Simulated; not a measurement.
A self-consistent single point of the (001) slab of ZnS (cut from a parent of space group no. 186; 16 atoms in the cell) with the unnamed code.

Computed with PBE, harder PAW files (source: dft) (plane waves; the unnamed code).

```
ZnS
1.0
    3.84647     0.00000     0.00000
   -1.92324     3.33114     0.00000
    0.00000     0.00000    34.11810
Zn S
8 8
Direct
  0.33333   0.66667   0.32884
  0.66667   0.33333   0.69362
  0.33333   0.66667   0.60234
  0.66667   0.33333   0.23756
  0.00000   0.00000   0.51133
  0.00000   0.00000   0.14655
  0.66667   0.33333   0.42034
  0.33333   0.66667   0.78511
  0.00000   0.00000   0.21489
  0.00000   0.00000   0.57966
  0.66667   0.33333   0.48867
  0.33333   0.66667   0.85345
  0.33333   0.66667   0.67071
  0.66667   0.33333   0.30593
  0.66667   0.33333   0.76221
  0.33333   0.66667   0.39744
```

Reference input (self-consistent single point, DFT, PBE, plane waves, PAW files): basis.ecutwfc = 30.9 Ry; kpoints.mp_grid.grid = 7 7 1; hamiltonian.xc = pbe; hamiltonian.pseudopotentials = {kind: paw} (the program's default PAW files); scf.occupations.method = methfessel_paxton; scf.occupations.width = 0.0073 Ry. This run's input differs from it in these lines:

Unnamed-code input:
```diff
@@ -22,4 +22,2 @@
     - { symbol: S, position: [0.333333, 0.666667, 0.397437] }
-basis:
-  ecutwfc: 30.9 Ry
 kpoints:
@@ -30,4 +28,4 @@
   pseudopotentials:
-    paw: { folder: ./paw }
     kind: paw
+    source: dft
 scf:
```

The program printed (abridged):

```
SCF iter   1: F=—  HF=-67094.774224 eV  |F-HF|=—  |Δ(HF+E_count)|=         —  Δρ=4.54e-2  dr2=1.06e2  ethr=3.10e-3  ⟨swp⟩=9.8  Hψ=4600  notcnv=0  defer=59
all-band conjugate gradients solve this SCF's bands
preconditioner: auto → LDOS
SCF iter   2: F=—  HF=-67127.608069 eV  |F-HF|=—  |Δ(HF+E_count)|=    3.28e1  S|Δr|=    0.00e0  Δρ=1.04e-1  dr2=2.91e3  ethr=3.10e-3  ⟨swp⟩=7.2  Hψ=2706  notcnv=0  defer=105  recentre
   [... lines left out ...]
SCF iter  18: F=—  HF=-67089.651036 eV  |F-HF|=—  |Δ(HF+E_count)|=   1.32e-6  S|Δr|=    0.00e0  Δρ=9.90e-6  dr2=9.98e-6  ethr=3.98e-8  ⟨swp⟩=1.0  Hψ=891  notcnv=0  defer=107
SCF iter  19: F=—  HF=-67089.651035 eV  |F-HF|=—  |Δ(HF+E_count)|=   2.29e-7  S|Δr|=    0.00e0  Δρ=3.43e-6  dr2=1.92e-7  ethr=4.80e-9  ⟨swp⟩=1.9  Hψ=1042  notcnv=0  defer=107
SCF iter  20: F=-67089.651035 eV  HF=-67089.651035 eV  |F-HF|=2.67e-8  |Δ(HF+E_count)|=   8.98e-9  S|Δr|=    0.00e0  Δρ=3.07e-6  dr2=3.52e-8  ethr=4.81e-11  ⟨swp⟩=19.8  Hψ=6069  notcnv=0
SCF 1 converged in 20 iterations: F = -67089.651035 eV  dr2 = 3.52e-8
Stability not checked (fill_not_monotonic)
Free energy (F): -67089.651035 eV
Internal energy: -67089.646731 eV  (E = F + TS)
E sigma→0 (E₀):  -67089.649959 eV
Entropy (-TS):   -0.004304 eV (-0.269 meV/atom)
Fermi energy:    3.677016 eV
--- Forces (eV/Å), atoms counted from 1 ---
  atom   1  Zn     0.00000000    -0.00000000     0.06387171
  atom   2  Zn     0.00000000     0.00000000     0.10888146
  atom   3  Zn     0.00000000     0.00000000     0.06726394
  atom   4  Zn     0.00000000    -0.00000000     0.07307638
   [... lines left out ...]
  atom  16  S      0.00000000    -0.00000000    -0.05584896
--- Stress (GPa, compression-positive) ---
       -0.660075       0.000000      -0.000000
        0.000000      -0.660075       0.000000
       -0.000000      -0.000000       0.973050
  P = ⅓ Tr σ = -0.1157 GPa (-1.157 kbar)
  The stress holds the Pulay correction. Without it, at fixed plane waves, as pw.x and ABINIT print it: P = -0.1173 GPa
```

The run converged in 20 iterations. Against the reference run the largest force hardly changes (0.681 to 0.683 eV/Å). The full log also holds: “WARN basis.ecutwfc = 660 eV, the default”.

The starting cell comes from a database of computed structures (which also holds hypothetical and non-ambient phases and stackings), without a prior relaxation at this level. The slab is cut from that crystal, and its faces are unrelaxed. Its lattice was rescaled in the plane by a random factor within 2.5 % of one. Spin polarisation is off, though cut faces can carry moments; the slab shows no gap. The slab is polar, with Zn on one face and S on the other, and no dipole correction was used. The cut is an unusual, unfavourable one: each outermost atom keeps only one of its four bonds, where the usual cut between double layers breaks just one.

Cost on one core of a shared machine: roughly 90 s.
